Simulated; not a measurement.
```
CELL_PARAMETERS angstrom
      2.58567    -4.49246     0.02008
      2.60303     1.48740     4.62224
     -5.16328    -3.01043     4.60943
ATOMIC_POSITIONS crystal
  Ga 0.00210 0.28659 0.14801
  Ir 0.50118 0.80152 0.64910
  Ir 0.99738 0.68878 0.85102
  Ga 0.50389 0.22640 0.35307
  Ga 0.00548 0.70896 0.35167
  Ir 0.49704 0.20271 0.84977
  Ga 0.99660 0.28917 0.63490
  Ir 0.50524 0.80524 0.15702
  O  0.84662 0.34669 0.40002
  O  0.34703 0.84734 0.90324
  O  0.14749 0.64216 0.59407
  O  0.65350 0.15484 0.10328
  O  0.80302 0.00652 0.74706
  O  0.29874 0.49437 0.25176
  O  0.19486 0.00158 0.25543
  O  0.69950 0.49880 0.74673
  O  0.34556 0.15578 0.59467
  O  0.85447 0.64556 0.10597
  O  0.66326 0.85364 0.39877
  O  0.13706 0.34338 0.90443
```

Methods: PBE (plane waves to 420 eV, PAW); PBE with spin-orbit coupling (plane waves to 420 eV, PAW); HSE06 (plane waves to 420 eV, PAW). Geometries and values that name no level are of the first. Values not marked SOC have no spin–orbit coupling; PBE gaps are too small against experiment. Its k-point mesh 5×4×3, Fermi–Dirac width 0.01 eV. HSE06 ran on meshes of its own (3×3×2); its edges and gaps are taken over the mesh and over extra points off it, mostly where PBE has its edges.

Task: Give the composition and order of this alloy cell, and its volume, bond lengths and gap.

Result: A 20-atom cell of (Ga,Ir)2O3 started in the corundum structure, site fractions Ga 0.500, Ir 0.500, short-range order 0.00 in the first shell of the mixed sites (0 is random, a negative value favours unlike neighbours), space group P1 at the end.
The volume per atom comes out as 10.74 Å³, the Ga–O bonds is 2.053 Å on average, from 1.925 to 2.211 (24) and the Ir–O bonds is 2.083 Å on average, from 2.041 to 2.120 (24). The check of the structure type is not passed: over a tenth of the atoms count other neighbours than the ideal type within 1.2 times their shortest bond (scaled by covalent radii), so no mixing enthalpy is given and the PBE gap over the mesh and listed points off it comes out as 0.40 eV. The HSE06 gap (3×3×2 mesh) comes out as 2.01 eV and the PBE+SOC gap over the mesh and listed points off it is 0.28 eV.
